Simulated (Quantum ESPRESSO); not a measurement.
**How a calculation on MoS2 (P6_3/mmc, 6 atoms in the cell) responds to its settings**

```yaml
crystal:
  lattice:
    - [3.18511, 0.00000, 0.00000]
    - [-1.59255, 2.75839, 0.00000]
    - [0.00000, 0.00000, 13.17707]
  atoms:
    - { symbol: Mo, position: [0.00000, 0.00000, 0.25000] }
    - { symbol: Mo, position: [0.00000, 0.00000, 0.75000] }
    - { symbol: S, position: [0.33333, 0.66667, 0.36774] }
    - { symbol: S, position: [0.66667, 0.33333, 0.63226] }
    - { symbol: S, position: [0.66667, 0.33333, 0.86774] }
    - { symbol: S, position: [0.33333, 0.66667, 0.13226] }
```

Base run A: PBEsol, PseudoDojo standard norm-conserving (PBESOL) pseudopotentials (Quantum ESPRESSO 7.5), self-consistent single point.

Its settings: ecutwfc = 80 Ry; occupations = smearing; smearing = gaussian; degauss = 0.000734986 Ry; potentials = {Mo: Mo.upf, S: S.upf}; K_POINTS = automatic 12 12 3 0 0 0; conv_thr = 1e-10 Ry; mixing_beta = 0.3.

The starting cell comes from a database of computed structures (which also holds hypothetical and non-ambient phases and stackings), without a prior relaxation at this level. Here the Mo atoms of neighbouring layers lie directly above each other (the 2Ha stacking, as in NbS2), unlike in natural 2H-MoS2, where Mo lies above S. All runs are without spin polarisation. Its lattice was rescaled by a random factor within 2.5 % of one.

A dash stands where there is no value to compare (another energy zero or no entropy term, no result, no spin, no clean gap, or a mesh too coarse for one). Absolute energies have different zeros for different potentials, functionals, Hubbard and dispersion terms and are not compared across them.

Runs:
- B: HUBBARD: default → ortho-atomic; U Mo-4d 1 eV [PBEsol+U]
- C: HUBBARD: default → ortho-atomic; U Mo-4d 2 eV [PBEsol+U]
- D: HUBBARD: default → ortho-atomic; U Mo-4d 3 eV [PBEsol+U]
- E: HUBBARD: default → ortho-atomic; U Mo-4d 4 eV [PBEsol+U]
- F: HUBBARD: default → ortho-atomic; U Mo-4d 5 eV [PBEsol+U]
- G: HUBBARD: default → ortho-atomic; U Mo-4d 6 eV [PBEsol+U]
- H: HUBBARD: default → ortho-atomic; U Mo-4d 7 eV [PBEsol+U]
- I: HUBBARD: default → ortho-atomic; U Mo-4d 8 eV [PBEsol+U]

```
run  pressure (GPa)  largest force (eV/Å)  gap on the mesh (eV)  Hubbard energy (eV/atom)
---  --------------  --------------------  --------------------  ------------------------
A             -2.99                 0.135                 1.102                         –
B             -3.01                 0.139                 1.088                     0.413
C             -3.03                 0.143                 1.070                     0.826
D             -3.04                 0.146                 1.049                     1.237
E             -3.02                 0.150                 1.020                     1.646
F             -2.96                 0.154                 0.982                     2.051
G             -2.82                 0.159                 0.925                     2.450
H             -2.47                 0.169                 0.830                     2.833
I             -1.42                 0.191                 0.295                     3.163
```

Run C against A: The pressure moves little (-2.99 to -3.03 GPa), the largest force goes from 0.135 to 0.143 eV/Å and the gap on the mesh goes from 1.102 to 1.070 eV.

Run F against A: The pressure hardly changes (-2.99 to -2.96 GPa), the largest force goes from 0.135 to 0.154 eV/Å and the gap on the mesh goes from 1.102 to 0.982 eV.

Run B against A: The pressure hardly changes (-2.99 to -3.01 GPa), the largest force hardly changes (0.135 to 0.139 eV/Å) and the gap on the mesh goes from 1.102 to 1.088 eV.
